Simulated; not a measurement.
Short convergence ladders for RbBi2 (R3m, 6 atoms in the cell)

```xyz
6
Lattice="0.0000 4.7870 4.7870 4.7870 0.0000 4.7870 4.7870 4.7870 0.0000" Properties=species:S:1:pos:R:3 pbc="T T T"
Rb     4.8159     4.8159     4.8159
Rb     7.1805     7.1805     7.1805
Bi     1.1967     3.5902     3.5902
Bi     3.5902     3.5902     1.1967
Bi     3.5902     1.1967     3.5902
Bi     1.1967     1.1967     1.1967
```

Base method: PBEsol, default PAW files made with PBE (plane waves).

Base settings: basis.ecutwfc = 420 eV; kpoints.mp_grid.grid = 5 5 5; hamiltonian.xc = pbesol; hamiltonian.pseudopotentials = {kind: paw} (the program's default PAW files); scf.occupations.method = fermi_dirac; scf.occupations.width = 0.1 eV.

The count of work is k-points × plane waves × bands × iterations; it is no time. Core times come from one kind of shared machine, to one figure; runs under 30 s give none.

**The k-point mesh**

The second cell is the first with its lattice scaled by 0.98.

Only quantities that move along the ladder and can be compared are tabulated.

| kpoints.mp_grid.grid | free energy less the last step's (meV/atom) | energy of the compressed cell less the first (meV/atom) | pressure (GPa) | largest difference of a force vector from the last step's (eV/Å) | count of work / last | core time / last (rough) |
|---|---|---|---|---|---|---|
| 1 1 1 | -809.38 | -97.61 | -7.81 | 0.053 | 0.0024 | – |
| 3 3 3 | 103.89 | 12.10 | -0.08 | 0.004 | 0.018 | – |
| 5 5 5 | 46.11 | 10.63 | -0.21 | 0.003 | 0.052 | – |
| 6 6 6 | -25.95 | 2.27 | -0.82 | 0.002 | 0.077 | – |
| 10 10 10 | 3.98 | 6.04 | -0.54 | 0.000 | 0.28 | 0.3 |
| 12 12 12 | 2.75 | 5.96 | -0.55 | 0.000 | 0.45 | 0.5 |
| 13 13 13 | -0.86 | 5.04 | -0.61 | 0.000 | 0.55 | 0.5 |
| 16 16 16 | 0.00 | 5.32 | -0.59 | 0.000 | 1.0 | 1 |

Coarsest kpoints.mp_grid.grid that holds the energy of the compressed cell less the first within 2 meV/atom of the last step, with all finer ones: 10 10 10, at 0.28 of the last step's count of work and about 0.3 of the last step's time; the step before is off by 3.1 meV/atom.

Coarsest kpoints.mp_grid.grid that holds the free energy within 5 meV/atom of the last step, with all finer ones: 10 10 10, at 0.28 of the last step's count of work and about 0.3 of the last step's time; the step before is off by 26 meV/atom.

Coarsest kpoints.mp_grid.grid that holds the forces within 0.02 eV/Å of the last step, with all finer ones: 3 3 3, at 0.018 of the last step's count of work; the step before is off by 0.053 eV/Å.

The energy difference between the two cells stays within 1 meV/atom of the last step's from 10 10 10 on, the total only from 13 13 13 on: much of the error is common to both cells and cancels.

**The k-point mesh at a smearing width of 0.3 eV**

In this ladder: scf.occupations.width = 0.3 eV.

Only quantities that move along the ladder and can be compared are tabulated.

```tsv
kpoints.mp_grid.grid	free energy less the last step's (meV/atom)	pressure (GPa)	count of work / last
2 2 2	241.31	2.24	0.014
3 3 3	47.25	0.06	0.023
4 4 4	-14.07	-0.35	0.039
5 5 5	14.00	-0.14	0.066
6 6 6	-5.85	-0.45	0.097
12 12 12	0.04	-0.34	0.66
14 14 14	0.00	-0.34	1.0
```

Coarsest kpoints.mp_grid.grid that holds the pressure within 0.5 GPa of the last step, with all finer ones: 3 3 3, at 0.023 of the last step's count of work; the step before is off by 2.6 GPa.

Coarsest kpoints.mp_grid.grid that holds the free energy within 0.5 meV/atom of the last step, with all finer ones: 12 12 12; the step before is off by 5.9 meV/atom.

**The width of cold smearing**

In this ladder: kpoints.mp_grid.grid = 8 8 8; scf.occupations.method = cold.

Narrow widths need finer meshes than wide ones, and 8 8 8 is too coarse for them here: with Fermi–Dirac smearing of 0.1 eV, even 10 10 10 is still 4 meV/atom off in the first ladder. Differences of a few meV/atom below can thus be mesh noise, and this ladder can't settle which width is narrow enough.

Only quantities that move along the ladder and can be compared are tabulated; pressure and forces are left out, as mesh noise rules them at narrow widths.

```csv
scf.occupations.width,free energy less the last step's (meV/atom)
1 eV,12.14
0.5 eV,-4.55
0.3 eV,-5.06
0.2 eV,-2.05
0.1 eV,-0.33
0.05 eV,0.00
```

On the base run: the starting cell comes from a database of computed structures (which also holds hypothetical and non-ambient phases and stackings), without a prior relaxation at this level. Its lattice was rescaled by up to half a per cent. One atom was moved a little off its site on purpose. The program's pressure includes its estimate of the finite-basis (Pulay) stress.

Left out of this page: 2 runs of the series outside the window shown, repeating another row's setting, or not comparable; 1 run of the series stopped by limits of time or memory.

Keys are those of the program.
